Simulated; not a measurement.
LiNbO3: point defects

The parent structure is a 10-atom supercell of LiNbO3 (space group R3c, No. 161; a = 5.1899 Å, c = 14.0164 Å (hexagonal axes)) at its relaxed geometry.

One neutral defect a cell, atoms relaxed at fixed cell.

All numbers come from PBE, no SOC, earlier PAW set.

| change | pressure | largest displacement of a host atom from its site in the perfect cell |
|---|---|---|
| perfect supercell | 0.0 GPa | – |
| Cu on a Nb site | -7.6 GPa | 0.09 Å |
| Zr on a Nb site | 4.6 GPa | 0.13 Å |
| Nb on a Li site (antisite) | 7.6 GPa | 0.40 Å |
| H interstitial (started 1.75 Å from the nearest host atom; ended on the threefold axis, without an O–H bond) | 1.5 GPa | 0.10 Å |
| Nb vacancy | 6.7 GPa | 1.24 Å |

Hydrogen in oxides usually binds to an oxygen as O–H; no such site was tried here, so the H row needn't be the lowest state. In so small a cell the defect repeats every few ångströms: this is an ordered compound, not a dilute defect. A case with no gap was solved on a k-mesh chosen for an insulator, which is coarse for it. Seeded moments were not kept for Cu on a Nb site and Nb on a Li site (antisite). No Hubbard U is applied and the magnetic state is the run's own (Li2NbCuO6 without a net moment); small cells can't hold the antiferromagnetic order that many such compounds have, so gaps and moments can be off.
